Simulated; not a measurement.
Start from ZnS in the wurtzite structure (space group P6_3mc, No. 186; a = 3.7822 Å, c = 6.2077 Å). Axes: x lies along a and z along c of the hexagonal cell.

Computed with PBEsol (PAW; 420 eV plane waves; no spin-orbit coupling).

Strains are applied to the cell and any free atomic positions relax.

One change was made to it. Results:

The electron mass goes from 0.16 mₑ along c, 0.18 mₑ across (at Γ) to 0.16 mₑ along z, 0.18 mₑ across (at Γ); the energy stays essentially unchanged; the gap character is still direct at Γ.

Problem. Name the change that was made.
A) uniaxial strain ε_xx = −2.40 %
B) uniaxial strain ε_xx = −3.00 %
C) uniaxial strain ε_xx = −0.60 %
D) uniaxial strain ε_xx = −1.80 %

Solution. C, uniaxial strain ε_xx = −0.60 %. For comparison, the electron mass in the other runs: uniaxial strain ε_xx = −1.80 % gives 0.15 mₑ along z, 0.19 mₑ across (at Γ); uniaxial strain ε_xx = −2.40 % gives 0.15 mₑ along z, 0.19 mₑ across (at Γ); uniaxial strain ε_xx = −3.00 % gives 0.19 mₑ along x, 0.18 mₑ along y, 0.15 mₑ along z (at Γ).

Effective masses come from finite differences of ±0.01 Å⁻¹. Stability against distortions was not tested. k-point labels follow each cell's own Brillouin zone.
